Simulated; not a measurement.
**fcc La (0 0 1) on Si0.75Ge0.25, ordered (0 0 1) (film strained to the substrate, started from cuts of the bulks and a machine-learned relaxation)**

A periodic stack without vacuum, fcc La (0 0 1) on Si0.75Ge0.25, ordered (0 0 1) (film strained to the substrate, started from cuts of the bulks and a machine-learned relaxation): substrate slab Ge6Si16, film La8, surface cells [[0, -1], [1, 0]] and [[0, -1], [2, 1]], film strained by +4.7 and +4.7 %, outermost planes GeSi/GeSi and La/La as cut, which need not be the usual terminations and can put a slab off its formula.

The start was prepared with a machine-learned potential, and the result is one local minimum, with the in-plane cell held and forces under 0.04 eV/Å; the film can end far from its bulk form.

All values below come from PBE (plane waves to 420 eV, PAW). Scalar-relativistic, without spin–orbit coupling; the runs are not spin-polarised; PBE gaps are too small against experiment. Its k-point mesh 6×6×1, Fermi–Dirac width 0.05 eV.

- interface area: 30.7 Å²
- period: 23.42 Å
- gaps between the outermost planes at the two interfaces: 1.12 and 1.12 Å
- La–Si contacts across the interfaces within 1.22 times the sum of covalent radii: 18, mean 3.15 Å
- Ge–La contacts across the interfaces within 1.22 times the sum of covalent radii: 12, mean 3.25 Å
- estimate of the barrier: withheld, since the Fermi level falls at or inside a band of the host, which a slab this thin can't settle

```xyz
30
Lattice="5.5330 0.0002 -0.3029 0.0000 5.5328 -0.1514 -4.2462 0.6416 23.6830" Properties=species:S:1:pos:R:3 pbc="T T T"
Ge    -0.5589     5.1295     2.9571
Si     2.2080     2.3633     2.8886
Ge     2.0564     5.0543    -0.0004
Si    -0.7108     2.2874     0.2157
Si     0.7441     0.9929     1.6177
Si     3.5221     3.6574     1.3930
Ge    -0.2571     5.2811     8.4671
Si     2.5094     2.5146     8.3921
Si     3.6661     1.0531     4.2192
Si     0.9012     3.7495     4.2968
Ge     2.3592     5.2055     5.5605
Si    -0.4072     2.4389     5.7873
Si     1.0513     1.1283     7.1276
Si     3.8177     3.8249     6.9024
Ge     0.0461     5.4351    14.0271
Si     2.8128     2.6685    13.9644
Si     3.9692     1.2042     9.7332
Si     1.2009     3.9005     9.8109
Ge     2.6609     5.3559    11.0706
Si    -0.1060     2.5892    11.2912
Si     1.3590     1.2952    12.6368
Si    -1.4199     3.9593    12.7161
La     0.2495     5.5336    17.6077
La    -2.5249     2.7622    17.7014
La    -2.6571     5.4643    15.3127
La     0.1082     2.6994    15.2505
La     0.5150     5.6633    22.4014
La    -2.2512     2.8965    22.6145
La    -2.3926     5.5968    20.1093
La     0.3799     2.8353    20.1636
```
